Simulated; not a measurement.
One structure in several materials: (110) film, 5 layers, bare

All values below come from PBE (plane waves to 420 eV, PAW).

Model cells with vacuum, each cut from its own PBE crystal and relaxed in the symmetry of the start; in-plane lattice held, smallest surface cell. Spin was allowed only where a name says so.

Scalar-relativistic, no spin-orbit coupling.

```csv
material,gap (eV)
CaO (rock salt),2.00
KBr (rock salt),3.77
NaCl (rock salt),4.23
SrO (rock salt),1.56
PbTe (rock salt),0.43
AgCl (rock salt),___
MgO (rock salt),1.88
LiCl (rock salt),5.03
LiH (rock salt),___
```

Task: What belongs in the gaps?

Result: 
- AgCl (rock salt), gap (eV): 0.97
- LiH (rock salt), gap (eV): 2.93
